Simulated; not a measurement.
SnO2, response to strain

The parent structure is SnO$_{2}$ in the rutile structure (space group P4_2/mnm, No. 136; a = 4.7692 Å, c = 3.2120 Å).

Strains are applied to the cell and any free atomic positions relax.

Method: PBEsol (PAW; 420 eV plane waves; without spin-orbit coupling).

```tsv
case	electron mass	volume per atom	band gap
base	0.17 mₑ along c, 0.19 mₑ across (at Γ)	12.18 Å³	0.92 eV
isotropic strain +0.60 %	0.16 mₑ along c, 0.17 mₑ across (at Γ)	12.40 Å³	0.73 eV
isotropic strain +1.20 %	0.15 mₑ (at Γ)	12.62 Å³	0.55 eV
isotropic strain +1.80 %	(withheld)	12.85 Å³	(withheld)
isotropic strain +2.40 %	0.13 mₑ along c, 0.13 mₑ across (at Γ)	13.07 Å³	(withheld)
isotropic strain +3.00 %	–	13.31 Å³	zero
```

### Question
Complete the table.

### Answer

- isotropic strain +1.80 %, electron mass: 0.14 mₑ (at Γ)
- isotropic strain +1.80 %, band gap: 0.37 eV
- isotropic strain +2.40 %, band gap: 0.20 eV

Effective masses come from finite differences of ±0.01 Å⁻¹. No phonon test of stability was made. All final runs are without spin polarisation. Gaps under 0.05 eV, about the width of the smearing, are given as zero. A zero or small gap of SnO2 under isotropic strain +2.40 % and SnO2 under isotropic strain +3.00 % can be the functional's error rather than a property of the material.
